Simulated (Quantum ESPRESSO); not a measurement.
Checking a run of Quantum ESPRESSO on MoSe2 (P6_3/mmc, 6 atoms in the cell). The aim is a self-consistent single point with DFT, PBE, plane waves, PSlibrary PAW (PBE) pseudopotentials.

The input file:

```fortran
&control
    calculation = 'scf',
    prefix = 'mose2',
    outdir = './tmp',
    pseudo_dir = './',
    tprnfor = .true.,
    tstress = .true.,
/
&system
    ibrav = 0,
    nat = 6,
    ntyp = 2,
    ecutwfc = 28,
    ecutrho = 168,
    occupations = 'smearing',
    smearing = 'gaussian',
    degauss = 0.00147,
/
&electrons
    conv_thr = 1.0d-10,
/
ATOMIC_SPECIES
Mo    95.9500  Mo.pbe-spn-kjpaw_psl.1.0.0.UPF
Se    78.9710  Se.pbe-n-kjpaw_psl.1.0.0.UPF
ATOMIC_POSITIONS bohr
Mo    0.0000000000    0.0000000000    6.5016310777
Mo    0.0000000000    0.0000000000   19.5048932330
Se    0.0000000000    3.5936226018    9.5951071444
Se    3.1121684648    1.7968113009   16.4114171663
Se    3.1121684648    1.7968113009   22.5983692998
Se    0.0000000000    3.5936226018    3.4081550109
K_POINTS automatic
10 10 3  0 0 0
CELL_PARAMETERS bohr
   6.2243369296     0.0000000000     0.0000000000
  -3.1121684648     5.3904339027     0.0000000000
   0.0000000000     0.0000000000    26.0065243107
```

Output, abridged:

```
     file Mo.pbe-spn-kjpaw_psl.1.0.0.UPF: wavefunction(s)  4S 4D renormalized
     file Se.pbe-n-kjpaw_psl.1.0.0.UPF: wavefunction(s)  4S renormalized
     Message from routine setup:
     using ibrav=0 with symmetry is DISCOURAGED, use correct ibrav instead
     G-vector sticks info
   [... lines left out ...]

     site n.     atom                  positions (alat units)
         1        Mo     tau(   1) = (   0.0000000   0.0000000   1.0445500  )
         2        Mo     tau(   2) = (   0.0000000   0.0000000   3.1336500  )
         3        Se     tau(   3) = (   0.0000000   0.5773503   1.5415469  )
         4        Se     tau(   4) = (   0.5000000   0.2886751   2.6366531  )
         5        Se     tau(   5) = (   0.5000000   0.2886751   3.6306469  )
         6        Se     tau(   6) = (   0.0000000   0.5773503   0.5475531  )

     number of k points=    28  Gaussian smearing, width (Ry)=  0.0015
                       cart. coord. in units 2pi/alat
        k(    1) = (   0.0000000   0.0000000   0.0000000), wk =   0.0066667
        k(    2) = (   0.0000000   0.0000000   0.0797792), wk =   0.0133333
        k(    3) = (   0.0000000   0.1154701   0.0000000), wk =   0.0400000
   [... 25 lines left out ...]

     Dense  grid:    31997 G-vectors     FFT dimensions: (  25,  25, 108)

     Smooth grid:    17463 G-vectors     FFT dimensions: (  24,  24,  90)

     Initial potential from superposition of free atoms

     starting charge      51.9980, renormalised to      52.0000
     Self-consistent Calculation

     iteration #  1     ecut=    28.00 Ry     beta= 0.70

     Threshold (ethr) on eigenvalues was too large:
     Diagonalizing with lowered threshold

     total energy              =   -1485.05588738 Ry
     estimated scf accuracy    <       0.32442271 Ry

     iteration #  2     ecut=    28.00 Ry     beta= 0.70

     total energy              =   -1484.86538540 Ry
     estimated scf accuracy    <       2.34062065 Ry

     iteration #  3     ecut=    28.00 Ry     beta= 0.70

     total energy              =   -1485.20833501 Ry
     estimated scf accuracy    <       0.07433064 Ry

   [... 6 blocks of this kind left out ...]

     iteration # 10     ecut=    28.00 Ry     beta= 0.70

     total energy              =   -1485.22032724 Ry
     estimated scf accuracy    <          3.7E-10 Ry

     iteration # 11     ecut=    28.00 Ry     beta= 0.70
     End of self-consistent calculation

     the Fermi energy is     9.8932 ev

!    total energy              =   -1485.22032724 Ry
     estimated scf accuracy    <          2.3E-11 Ry
     smearing contrib. (-TS)   =      -0.00000000 Ry
     internal energy E=F+TS    =   -1485.22032724 Ry

     convergence has been achieved in  11 iterations

     Forces acting on atoms (cartesian axes, Ry/au):

     atom    1 type  1   force =     0.00000000   -0.00000000    0.00000000
     atom    2 type  1   force =     0.00000000    0.00000000    0.00000000
     atom    3 type  2   force =    -0.00000000   -0.00000000    0.02786933
     atom    4 type  2   force =     0.00000000    0.00000000   -0.02786933
   [... lines left out ...]

     Total force =     0.055739     Total SCF correction =     0.000015

          total   stress  (Ry/bohr**3)                   (kbar)     P=     -112.35
  -0.00082778   0.00000000   0.00000000         -121.77        0.00        0.00
   0.00000000  -0.00082778   0.00000000            0.00     -121.77        0.00
   0.00000000   0.00000000  -0.00063560            0.00        0.00      -93.50

   JOB DONE.
```

Is anything amiss in this input, and did it matter?

The run is not sound. The fault is an energy in the wrong unit. A bare number is read in the key's own unit, and eV, Ry (13.6 eV) and Ha (27.2 eV) lie far apart, so the setting ends up far from the one that was meant. To fix it, convert the value to the unit that the key expects. The run converged in 11 iterations without an error; against the sound input the free energy rises by 449 meV/atom, the pressure goes from 4.83 to -11.23 GPa and the largest force moves little (0.714 to 0.717 eV/Å). The full log also holds: “c_bands:  1 eigenvalues not converged”.

The sound input it was made from differs as follows (other fixes are possible):
```diff
-    ecutwfc = 28,
-    ecutrho = 168,
+    ecutwfc = 55,
+    ecutrho = 330,
```

With that input, the run converged in 10 iterations: free energy E − TS -20210.1487 eV; pressure 4.83 GPa; largest force (vector length) 0.714 eV/Å (DFT, PBE, plane waves, PSlibrary PAW (PBE) pseudopotentials).

On the sound input: the starting cell comes from a database of computed structures (which also holds hypothetical and non-ambient phases and stackings), without a prior relaxation at this level. Its lattice was rescaled by a random factor within 2.5 % of one. Spin polarisation is off. With a pressure of about 5 GPa the cell is away from its equilibrium volume at this level.
